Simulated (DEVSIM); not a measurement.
System: abrupt In0.49Ga0.51P p-n junction, at 250 K.

```
layer (left to right)       material  thickness (μm)  Nd (cm⁻³)  Na (cm⁻³)   τn (s)   τp (s)
---------------------  -------------  --------------  ---------  ---------  -------  -------
1                      In0.49Ga0.51P           0.330          -     1.4e18  3.9e-10  3.9e-10
2                      In0.49Ga0.51P            34.0     9.4e14          -  3.9e-10  3.9e-10
```

Left contact: ohmic. Right contact: ohmic. Voltage is applied to the left contact. Recombination: SRH at mid-gap, Auger. Mobility is constant in doping.

The device is made up for the run: typed textbook-type constants, with dimensions and the other settings drawn at random. Values at 300 K; Nc and Nv go as T^1.5, mobilities as T to minus their exponent, the gap by Varshni's rule with the affinity fixed.

```
parameter         In0.49Ga0.51P
----------------  -------------
gap (eV)                   1.89
affinity (eV)                 4
permittivity               11.8
Nc (cm⁻³)                  9e17
Nv (cm⁻³)                1.3e19
μn (cm²/Vs)                1500
μp (cm²/Vs)                  80
T exponent of μn           1.66
T exponent of μp              2
Cn (cm⁶/s)                3e-30
Cp (cm⁶/s)                3e-30
Varshni α (eV/K)         0.0005
Varshni β (K)               250
```

DEVSIM, 1D drift-diffusion, Boltzmann statistics, complete ionisation; no tunnelling, impact ionisation, image-force lowering or self-heating.

Question: Tabulate band edges, carrier densities and field at 1.3 V on the left contact.

Answer: Energies count from the Fermi level of the right contact; mesh points crowd at the junctions.

| x (μm) | Ec (eV) | Ev (eV) | n (cm⁻³) | p (cm⁻³) | field (V/cm) |
|---|---|---|---|---|---|
| 0.000 | 0.567 | -1.342 | < 1e2 | 1.4e18 | ≈ 0 |
| 0.02645 | 0.567 | -1.342 | 200000 | 1.4e18 | ≈ 0 |
| 0.07762 | 0.567 | -1.342 | 580000 | 1.4e18 | ≈ 0 |
| 0.1716 | 0.567 | -1.342 | 1300000 | 1.4e18 | ≈ 0 |
| 0.2800 | 0.567 | -1.342 | 2100000 | 1.4e18 | ≈ 0 |
| 0.3178 | 0.567 | -1.343 | 2500000 | 1.4e18 | -1900 |
| 0.3393 | 0.509 | -1.400 | 3.7e7 | 9.4e16 | -27000 |
| 0.3982 | 0.428 | -1.481 | 1.6e9 | 2.2e15 | -9500 |
| 0.5061 | 0.340 | -1.569 | 9.3e10 | 3.8e13 | -7200 |
| 0.7229 | 0.219 | -1.690 | 2.6e13 | 1.3e11 | -4000 |
| 1.210 | 0.144 | -1.765 | 8.4e14 | 1.5e9 | -210 |
| 2.812 | 0.142 | -1.767 | 9.4e14 | 7800000 | ≈ 0 |
| 5.743 | 0.142 | -1.767 | 9.4e14 | 680 | ≈ 0 |
| 12.10 | 0.142 | -1.767 | 9.4e14 | < 1e2 | ≈ 0 |
| 25.49 | 0.142 | -1.767 | 9.4e14 | < 1e2 | ≈ 0 |
| 30.27 | 0.142 | -1.767 | 9.4e14 | < 1e2 | ≈ 0 |
| 32.47 | 0.142 | -1.767 | 9.4e14 | < 1e2 | ≈ 0 |
| 33.49 | 0.142 | -1.767 | 9.4e14 | < 1e2 | ≈ 0 |
| 34.04 | 0.142 | -1.767 | 9.4e14 | < 1e2 | ≈ 0 |
| 34.21 | 0.142 | -1.767 | 9.4e14 | < 1e2 | ≈ 0 |
| 34.29 | 0.142 | -1.767 | 9.4e14 | < 1e2 | ≈ 0 |
| 34.33 | 0.142 | -1.767 | 9.4e14 | < 1e2 | ≈ 0 |
